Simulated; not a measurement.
Troubleshooting the program: a failed run on the (110) slab of SiC (cut from a parent of space group no. 186; 20 atoms in the cell). The aim is a self-consistent single point with DFT, PBE, plane waves, PAW files.

Cell that was meant: a = 4.9766 Å, b = 5.2511 Å, c = 18.1470 Å, α = 90.00°, β = 90.00°, γ = 90.00°.

Part of the input:

Input:
```yaml
  mp_grid:
    grid: [5, 4, 1]
hamiltonian:
  xc: hse
  pseudopotentials:
    paw: { folder: ./paw }
    kind: paw
```

Log, with long lists cut:

```
Error: YAML parse error: error: line 34 column 7: hamiltonian.xc: unknown variant `hse`, expected one of `lda`, `lda-pw`, `pw92`, `pbe`, `pbesol`, `rpbe`, `revpbe`, `blyp`, `pbe0`, `revpbe0`, `b3lyp`, `b3lyp5`, `hse06`, `wpbeh`, `hiss`, `lc_wpbe`, `cam_b3lyp`, `hf`, `r2scan`, `r2scanh`, `r2scan0`, `r2scan50`
  --> <input>:34:7
   |
32 |     grid: [5, 4, 1]
33 | hamiltonian:
34 |   xc: hse
   |       ^ hamiltonian.xc: unknown variant `hse`, expected one of `lda`, `lda-pw`, `pw92`, `pbe`, `pbesol`, `rpbe`, `revpbe`, `blyp`, `pbe0`, `revpbe0`, [...]
35 |   pseudopotentials:
36 |     paw: { folder: ./paw }
   |
```

Read the log: what does the program object to, and what is the fix?

The fault is a value that the program does not know. The key takes a closed list of words, and names differ between codes. To fix it, use one of the words that the key accepts. The program stopped before any SCF iteration.

The sound input it was made from differs as follows (other fixes are possible):
```diff
-  xc: hse
+  xc: pbe
```

With that input, the run converged in 10 iterations: free energy E − TS (on the zero of these files) -8860.8689 eV; gap on the k-point mesh 0.55 eV; pressure averaged over the cell with its vacuum 0.87 GPa; largest force (vector length) 2.441 eV/Å (DFT, PBE, plane waves, PAW files).

On the sound input: the starting cell comes from a database of computed structures (which also holds hypothetical and non-ambient phases and stackings), without a prior relaxation at this level. The slab is cut from that crystal, and its faces are unrelaxed. Its lattice was rescaled in the plane by a random factor within 2.5 % of one. Spin polarisation is off, though cut faces can carry moments; a gap of a slab can lie between surface states. Forces in this geometry exceed 1 eV/Å.
